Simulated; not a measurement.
The reference is HfS$_{2}$ in the CdI2 type structure (space group P-3m1, No. 164; a = 3.606 Å, c = 5.768 Å; layered, stacked along the Cartesian z axis).

The other end (x = 1) is TiS₂ in the CdI2 type structure (space group P-3m1, No. 164; layered, stacked along the Cartesian z axis): 18.00 Å³/atom, gap zero.

Computed with plane-wave PAW DFT at the PBE-D3(BJ) level (unnamed code 420 eV), without spin-orbit coupling.

For the base:

```
Item               Result
---------------  --------
Volume per atom  21.65 Å³
```

It is then changed as follows: a fraction x = 0.5 of the Hf sites is given to Ti, ordered in a cell of 6 atoms (starting symmetry P2/m) and fully relaxed.

Starting cell:

```yaml
crystal:
  lattice:
    - [-3.50160, 0.00000, 0.00000]
    - [0.00000, 0.00000, -5.60112]
    - [0.00000, -6.06496, 0.00000]
  atoms:
    - { symbol: Ti, position: [0.00000, 0.00000, 0.00000] }
    - { symbol: Hf, position: [0.50000, 0.00000, 0.50000] }
    - { symbol: S, position: [0.00000, 0.74748, 0.66667] }
    - { symbol: S, position: [0.50000, 0.74748, 0.16667] }
    - { symbol: S, position: [0.50000, 0.25252, 0.83333] }
    - { symbol: S, position: [0.00000, 0.25252, 0.33333] }
```

### Question
How does this affect the mixing energy, mean first-shell distances, valence-band top at Γ and volume per atom?

### Answer
The mixing energy amounts to +0.02 eV/atom (to 0.01 eV only: unlike meshes or grids); the mean first-shell distances is Hf–S 2.519 Å (end compound 2.541 Å), Ti–S 2.438 Å (end compound 2.409 Å); the valence-band top at Γ (three highest levels, from the VBM) is 0.00, -0.12, -0.13 eV; the volume per atom decreases by 1.772 Å³ to 19.87 Å³.

Each cell is one ordered arrangement of few atoms, which overstates ordering effects compared with a random alloy. With Hf present, leaving out spin-orbit coupling can change the band edges. Stability against distortions was not tested. All final runs are without spin polarisation. The zero or small gap of HfTiS4 and TiS2 can change with the level of theory.
